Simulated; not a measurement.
A periodic model of amorphous Hf10Si10O38 on rock-salt TiN (001): The frame is taken from a snapshot of dynamics held at 300 K (mean kinetic temperature of the stretch 333 K), run with the CHGNet potential and a short-range wall. O and N atoms were pushed apart under 1.9 Å during the dynamics, to hinder bonds among them. The film was packed at a set density and make-up, and crystal atoms are held in the hot stages. The stretch lasted under a few ps.

```
Hf5Ti18N18O19Si5
1.0
    9.00904     0.00000     0.00000
    0.00000     9.00904     0.00000
    0.00000     0.00000    19.05341
N Ti Hf Si O
36 36 10 10 38
Cartesian
  8.80162   0.44726   0.16879
  8.95545   3.28280   0.06526
  8.79519   6.35189   0.08831
  2.79679   0.44309  18.74144
  2.81057   3.41336   0.45848
  2.91921   6.46254  19.04681
  5.79785   0.42319   0.13250
  5.78011   3.48152  19.02222
  5.99271   6.51566   0.13356
  1.34498   1.94579   2.23782
  1.34156   4.96158   2.30180
  1.36222   7.88075   2.05422
  4.34551   1.97719   2.21138
  4.35095   5.01239   2.32928
  4.39360   7.95791   2.21244
  7.24005   2.10584   2.05024
  7.34205   4.89583   2.22450
  7.30214   7.99512   2.31175
  8.83856   0.50307   4.37958
  8.91141   3.51858   4.39257
  8.86518   6.49401   4.35347
  2.76838   0.50474   4.28404
  2.94316   3.43187   4.55942
  2.81621   6.39937   4.35197
  5.89851   0.56824   4.33433
  5.82649   3.44430   4.48203
  5.84868   6.48631   4.50177
  1.43619   2.00087   6.49432
  1.23405   4.90331   6.45749
  1.37959   7.99196   6.48401
  4.41333   1.81511   6.53595
  4.32987   4.98401   6.64630
  4.36645   7.94757   6.44239
  7.35085   1.83983   7.21391
  7.40078   4.91166   6.39560
  7.40226   7.93044   6.57491
  1.38476   1.94364   0.17314
  1.19715   4.90331   0.18996
  1.22887   7.88654   0.04081
  4.29078   1.93011   0.16279
  4.25773   4.95022   0.31798
  4.37666   7.86639  19.02576
  7.28827   2.00469   0.06164
  7.21572   5.06645   0.16268
  7.37686   8.06797   0.18629
  8.88787   0.46561   2.17037
  8.87000   3.43598   2.26522
  8.89325   6.35501   2.10500
  2.75836   0.46167   2.06226
  2.87934   3.56245   2.33557
  2.87653   6.47650   2.27743
  5.74541   0.47140   2.15313
  5.80336   3.56716   2.19190
  5.89746   6.47826   2.31175
  1.33420   1.98155   4.40147
  1.28508   4.95126   4.46134
  1.36720   7.92033   4.12883
  4.39242   2.02375   4.34833
  4.27596   4.97076   4.51998
  4.17551   7.94670   4.34894
  7.33472   2.04161   4.12064
  7.35800   4.91684   4.32219
  7.33466   8.04284   4.42201
  8.94511   0.38125   6.41235
  8.91972   3.50372   6.42681
  8.82987   6.48282   6.37251
  2.89447   0.49196   6.36845
  2.81650   3.40209   6.62576
  2.76300   6.60123   6.48126
  5.89728   0.45279   6.30660
  5.85611   3.52365   6.54351
  5.80812   6.44898   6.51680
  7.35814   6.37453  10.11115
  2.00912   7.66416  10.36961
  6.88795   4.85707  13.54421
  2.90882   6.17684  16.85575
  5.72334   3.36907  16.80558
  7.50002   1.56780  13.78320
  2.76481   8.00377  13.83851
  0.36187   3.38330  16.27923
  2.80514   2.31011  10.28600
  4.44057   4.95107   8.91153
  4.08577   5.56081  11.84851
  4.40147   1.55001  12.76938
  6.20531   6.61412  16.24095
  3.20119   3.99663  14.39713
  0.39162   6.76483  14.37791
  7.15028   2.31343   8.80092
  8.82104   3.55463  11.15882
  2.79834   0.93535  16.96883
  8.65860   8.26248  15.94648
  7.64850   0.07057  10.88938
  6.65990   3.31042  14.74408
  1.94121   6.57600  15.18021
  6.65286   7.88497  11.21114
  7.87104   3.23608  12.37778
  7.42621   2.42785  16.94084
  4.16680   2.90056  13.60261
  6.15926   6.50243  14.58432
  7.20530   7.85897  16.80802
  8.50815   0.75061  15.24974
  8.72336   5.25635  14.20719
  3.05602   0.63862  12.83689
  5.80302   5.52874  11.84613
  4.17539   1.98002  17.03007
  2.32640   0.44916   9.81976
  8.41927   2.98554   9.60385
  3.95795   4.68123  15.71738
  3.53354   7.16957  11.65718
  0.91076   8.15251  17.02167
  8.29331   0.75390  12.15198
  8.68853   5.17394  10.81460
  3.65194   4.37502  10.74915
  5.98436   6.32472   8.67825
  4.69025   7.08902  16.79611
  1.30602   3.05097  11.42818
  3.02548   0.02697  15.65173
  8.96109   7.95273  10.17593
  6.87013   1.07141   9.79494
  3.11786   3.23089   8.61517
  1.75429   3.42125  14.69877
  1.30581   4.84873  17.11438
  4.53984   1.90659  11.17088
  2.88486   6.52610   8.97017
  5.70587   0.81543  13.40657
  3.36893   5.25199  13.25906
  6.51903   5.20093  17.05621
  1.14273   7.45712  12.95167
  5.84689   3.36138   8.79002
  1.45863   1.89089  16.89881
```

Calculation: PBE, scalar-relativistic without spin-orbit coupling (plane waves to 420 eV, PAW). Sampling: a 2×2×1 Γ-centred mesh; Fermi-Dirac width 0.1 eV; no spin polarisation.

Q: What static pressure (without the ions' kinetic part) does the frame have on this sampling and cutoff?

A: -1.24 GPa

Q: Predict the force on each atom.

A: 
```
atom     Fx     Fy     Fz
----  -----  -----  -----
N1     0.29   0.33  -0.49
N2    -1.01   1.82  -0.32
N3    -0.02   0.94  -0.38
N4     0.45  -0.25  -1.19
N5     0.11   0.43  -3.01
N6    -1.35  -0.61  -0.62
N7     0.39   0.38  -0.78
N8    -0.48   0.21  -0.18
N9    -2.16   0.29   1.07
N10   -0.06   0.26  -0.07
N11    0.02  -0.10  -0.54
N12   -0.65   0.86   0.76
N13   -0.44   0.04   0.36
N14   -0.20  -0.01  -0.06
N15   -0.84   0.10  -0.60
N16    1.14  -1.77   1.33
N17    0.23   1.22  -0.31
N18    0.68   0.05  -1.32
N19    0.21  -0.22   0.01
N20   -1.14  -1.11   0.12
N21   -0.52  -0.26   0.31
N22    0.79  -0.42   0.37
N23   -1.37   0.36  -0.81
N24   -0.27   0.83   0.68
N25   -0.56  -0.85   0.00
N26    0.36   0.60  -0.80
N27   -0.19  -0.06  -1.06
N28   -1.23  -1.00   0.55
N29    1.10   0.80   1.48
N30   -0.73   0.11   0.11
N31   -0.30   1.03  -0.60
N32   -0.05  -0.04   1.20
N33   -0.22   0.62   0.21
N34    0.78   0.22  -1.34
N35   -0.47   0.29   1.00
N36   -0.09   0.54  -0.36
Ti37  -0.72  -0.11   0.59
Ti38   1.36  -0.54  -0.33
Ti39  -0.10   0.34  -0.21
Ti40   0.50   0.34  -0.02
Ti41   0.75  -0.47   0.04
Ti42   1.53   0.50   1.48
Ti43   0.59  -0.43  -0.08
Ti44   0.78  -0.33   0.03
Ti45  -0.86  -1.02   0.47
Ti46  -0.74  -0.32   1.10
Ti47   0.20  -0.10  -0.50
Ti48  -0.69   0.99   1.81
Ti49   1.05  -0.36   0.79
Ti50  -0.70  -1.07   1.20
Ti51   0.06   0.01  -0.95
Ti52   0.66  -0.28   1.20
Ti53  -0.11  -0.94   0.24
Ti54  -0.41   0.27  -0.04
Ti55   0.18  -0.28  -0.43
Ti56   1.19   0.57  -1.38
Ti57  -0.32   0.52   1.33
Ti58   0.07  -0.92   0.06
Ti59   1.15   0.05  -0.20
Ti60   1.61   0.30  -0.15
Ti61   0.37   0.00  -0.09
Ti62  -0.29   0.22   0.26
Ti63   0.21  -0.43  -0.70
Ti64  -0.30   0.40  -0.43
Ti65  -0.47  -0.55  -0.42
Ti66  -0.29   0.03  -0.27
Ti67  -0.06  -0.17  -0.51
Ti68   0.55  -0.28  -0.62
Ti69   0.59  -0.78   0.27
Ti70  -0.55  -0.59   1.20
Ti71   0.15  -0.80  -0.21
Ti72   1.15   0.82  -0.31
Hf73  -0.78   1.98  -0.01
Hf74   0.33  -0.48  -1.51
Hf75  -0.61   0.67  -0.42
Hf76  -0.35  -0.40   1.29
Hf77  -1.45  -0.81   0.48
Hf78  -0.93   0.38  -1.12
Hf79   3.00   0.65   0.83
Hf80   0.42  -0.90   0.35
Hf81   0.07   0.48   0.69
Hf82  -1.36  -0.36  -2.32
Si83   0.42   0.10  -0.63
Si84  -0.11  -0.37  -1.51
Si85  -1.44   0.86   0.88
Si86   1.01   0.27  -0.69
Si87   1.41  -0.79  -0.41
Si88  -0.68   0.65   0.98
Si89   1.65   0.17  -3.54
Si90   1.31   0.33   0.44
Si91   0.59   0.46   2.12
Si92   0.56  -0.12  -2.41
O93    0.01   0.28  -0.65
O94   -1.75  -0.10  -2.41
O95   -0.40  -0.89  -0.07
O96   -2.08   0.30   2.33
O97    1.11   0.27   0.59
O98   -0.37   1.33   1.35
O99    0.65  -0.90   0.83
O100   0.93  -0.40  -1.27
O101  -0.01  -0.78  -0.34
O102   0.38   1.00   0.08
O103  -0.37   0.00   0.15
O104  -0.73  -0.68   0.16
O105  -0.55  -0.40  -0.10
O106   0.04  -0.29  -0.26
O107   0.50   0.54   0.57
O108   0.06  -0.99  -0.17
O109   0.41  -1.47   0.62
O110  -0.74  -0.47  -0.30
O111   0.66   0.21   0.84
O112   0.46  -0.69   1.26
O113   0.73   2.47   1.29
O114  -0.03  -0.65   0.68
O115   1.07   0.44  -0.32
O116   0.36  -0.25  -0.23
O117  -0.05  -0.49  -0.85
O118  -2.01   0.44   0.08
O119   0.59  -2.33   1.44
O120  -0.36   0.56  -0.55
O121  -1.22   0.00   0.48
O122  -0.35  -0.21   0.13
O123  -0.04  -0.20   1.02
O124  -0.28   0.11   0.29
O125   0.78   0.15   0.46
O126  -0.35  -0.07   1.11
O127   1.37   1.13  -1.68
O128  -2.31  -0.91   0.37
O129   0.53   0.66  -0.25
O130  -0.04   0.27   0.83
```
(forces in eV/Å)
